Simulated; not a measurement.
**BeSe: alloy series**

Base system: BeSe in the zinc blende structure (space group F-43m, No. 216; a = 5.1289 Å).

The other end (x = 1) is BeS in the zinc blende structure (space group F-43m, No. 216): 14.15 Å³/atom, gap 2.91 eV.

S replaces a fraction x of Se; each row is one arrangement (x, atoms in the cell, starting space group or random), fully relaxed.

Method: PBEsol, PAW, 420 eV (spin-orbit coupling left out).

Notes on the quantities. bowing parameter b of this ordering: Eg = [1−x] Eg[0] + x Eg[1] − b x [1−x].

```tsv
variant	bowing parameter b of this ordering	mixing energy	shortest interatomic distance
base	–	–	2.221 Å
x(S) = 0.25, 8 atoms, Amm2	1.5 eV	+12 meV/atom	2.122 Å
x(S) = 0.25, 8 atoms, Cm	0.7 eV	+10 meV/atom	2.103 Å
x(S) = 0.25, 8 atoms, P-43m	1.0 eV	+10 meV/atom	2.127 Å
x(S) = 0.333, 6 atoms, P3m1	1.0 eV	+15 meV/atom	2.091 Å
x(S) = 0.667, 6 atoms, Imm2	0.9 eV	+9 meV/atom	2.096 Å
x(S) = 0.75, 8 atoms, I-42m	1.1 eV	+8 meV/atom	2.095 Å
x(S) = 0.75, 8 atoms, Amm2	2.1 eV	+13 meV/atom	2.085 Å
```

These are small ordered cells, not random alloys; other orderings at the same x differ. Stability against distortions was not tested.
